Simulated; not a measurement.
A periodic model of amorphous selenium (Se65):

```xyz
65
Lattice="12.5199 0.0000 0.0000 0.0000 12.5199 0.0000 0.0000 0.0000 12.5199" Properties=species:S:1:pos:R:3 pbc="T T T"
Se     9.4193     5.9341     9.0376
Se     4.1243     0.8925     5.4374
Se    10.8738    11.4028    10.7231
Se     4.7429     0.5318     7.7054
Se     5.2929    11.7860     4.1556
Se     3.2174     5.4961     2.5760
Se     7.8609     1.7057     3.6981
Se     1.7292    12.1260     1.4545
Se    10.8659     3.4193    11.4645
Se     8.2624    10.0180     2.3288
Se     7.7126    11.5870     0.5089
Se     4.0340    10.7556     7.7050
Se     4.1906     4.3458     7.3551
Se     6.6280     8.6114     6.7955
Se     6.3547     8.6720     2.3807
Se    10.7609     7.3199     0.8729
Se     0.0598     7.4141     2.4618
Se     5.5017     2.7198    10.9604
Se     9.1305     5.0002    11.2251
Se     3.2367     7.8117     6.3999
Se     0.0498    10.1063    11.7326
Se     0.2378     5.7481     6.7104
Se     3.1932    10.6925     3.6580
Se    10.7791     6.6256     5.6640
Se     4.2993     6.1188    11.4344
Se     7.5669     6.7641     5.7851
Se     9.8104    12.5171     0.0239
Se     6.5229     7.1370    11.6181
Se     9.6524     0.1111     3.7829
Se     5.7601     6.0408     4.3580
Se     5.2230     3.9196     5.2544
Se     6.0018     0.4054    10.8560
Se    11.7118     1.3740     5.4877
Se     9.7782     4.7026     2.4480
Se     3.8875     9.9758    11.2998
Se     9.8954     4.0607     7.7219
Se    12.1234     4.3164     2.8095
Se     6.7633     3.3202     0.3219
Se     5.9611     5.3510     8.6024
Se     5.4082     7.6214     8.7344
Se     0.3406     4.5653    12.0849
Se    11.9862     7.8308    11.4452
Se     8.9178    10.8021     5.1519
Se     0.6134     1.3878     8.6547
Se    12.4671    11.1568     2.8179
Se     8.0852    11.6146     8.5030
Se     4.3001    12.0122    12.3969
Se     2.3595     2.3083     9.8865
Se     6.9680     6.6148     1.3527
Se     0.6938     1.4668     0.3846
Se    12.3676     1.9817     2.6346
Se     8.5314     1.2415     9.3351
Se     3.0404     8.3840     4.0748
Se     3.1701     3.3479     1.5744
Se     0.2475    11.7625     5.0726
Se     3.0218     6.9880     0.6577
Se     7.8853     2.7792     7.6035
Se     5.2995     2.4424     2.0161
Se     1.0804     2.4128     6.5245
Se     2.4781    10.5409     9.4711
Se    11.5571     8.4058     4.3349
Se     1.1965     7.7414     7.5759
Se     8.8995     3.7079     4.4132
Se     9.9846    10.9673     7.2659
Se     1.6372     4.5790    10.1016
```

Method: PBE-D3(BJ), scalar-relativistic without spin-orbit coupling, PAW (unnamed code default set, large-core Se) (plane waves to 420 eV).

Preparation: random packing, an ab initio melt and quench, and a relaxation. It is a model cell: composition and starting density were chosen by hand, and all elements were melted together. The geometry includes D3(BJ) dispersion. Its density started from a set value of 4.21 and ended at 4.34 g/cm³. Cooling (nominally 24 K/ps over its main leg) ran many orders faster than in experiment, which tends to leave more defects and strain. Values belong to this one cell and scatter from quench to quench. The volume was free in the relaxation, at fixed shape.

Neighbours within Se-Se 2.64 Å count as bonded.

Question: Give the coordination numbers, mean bond lengths and angles.

Answer: 
| Property | Result |
|---|---|
| Mean coordination of Se | 2.00 (65 with 2) |
| Mean Se-Se bond | 2.382 Å (spread 0.037 Å, 65 counted) |
| Bond angle at Se | mean 103.3°, spread 5.5° |
